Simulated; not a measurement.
**Worked sum: formation energy of the neutral H_i in MoS2 (P6₃/mmc)**

Subject: the formation energy of the neutral H_i in MoS2 (P6₃/mmc). Reaction: 50 MoS2 (P6₃/mmc) + 1/2 H2 (gas) → cell A.

A: a supercell of 150 sites of MoS2 (P6₃/mmc) with H off the lattice sites (1 S at 1.40 Å); an odd number of electrons; spin state with PBE: no moments.

The program with PAW potentials; structures come from PBE+D3(BJ) relaxations, nuclei static, no net charge. The program runs with its default PAW set. Larger cells are relaxed on a coarser mesh till forces fall under 0.03 eV/Å, which some starts already meet. The d electrons get no Hubbard U. Mesh and cell size may move defect energies by 0.1 eV or more. The value holds for the reservoirs listed; other chemical potentials shift it. Cell A has symmetry P3m1 within 0.02 Å and got no random move, so less symmetric positions, which may lie lower, weren't tried.

Total energies of the cells in eV, at zero smearing width. They compare only within one column; the weights balance every element.

```csv
cell,atoms,weight,PBE+D3(BJ)
A: MoS2:H_i,151,+1,-338216.83933
MoS2 (P6₃/mmc),150,−1,-338202.47662
H2 (gas),2,−1/2,-31.74691
```

PBE+D3(BJ): (-338216.83933) − (-338202.47662) − 1/2 × (-31.74691) = 1.511 eV.
